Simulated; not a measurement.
# Point defect As on the Si site + 1 H in silicon

All values below come from PBE, PAW (plane waves to 420 eV). Set-up: 64-site cell; 2×2×2 shifted k-points; start: the Si site; H at the bond centre; finite-size errors of tenths of an eV.

Neighbours after relaxation, in Å: of the As atom: H 2.26, Si 2.38, Si 2.38, Si 2.38, Si 3.05, Si 3.05, Si 3.05; of the H atom: Si 1.49, As 2.26.

Formation energies E_f are those of the neutral cell. Chemical conditions: impurity bounded by its compound with the host (Δμ(Si) = 0.00 eV, Δμ(H) = 0.00 eV, Δμ(As) = -0.13 eV, bounded by SiAs2 (Pbam); H taken from its element, since no compound that bounds it was computed at this level; only phases computed here count, gases as isolated molecules at 0 K). Reference phases: As: rhombohedral As, H: H2 molecule in a box, Si: silicon.

```json
[
 {"charge": "0", "moment (μB)": "not spin-polarised", "point group": "C3v", "largest move off a lattice site (Å)": "1.18", "E_f, impurity bounded by its compound with the host (eV)": "1.62"}
]
```

Point groups are those of the whole cell at tolerances of 0.03 and 0.1 Å ("near" where only the looser one holds); none is given for unsettled states.

Not the lowest form: the same atoms on another site or from another start ended lower, by 0.61 eV at charge 0. The formation energy above is that of this configuration alone.
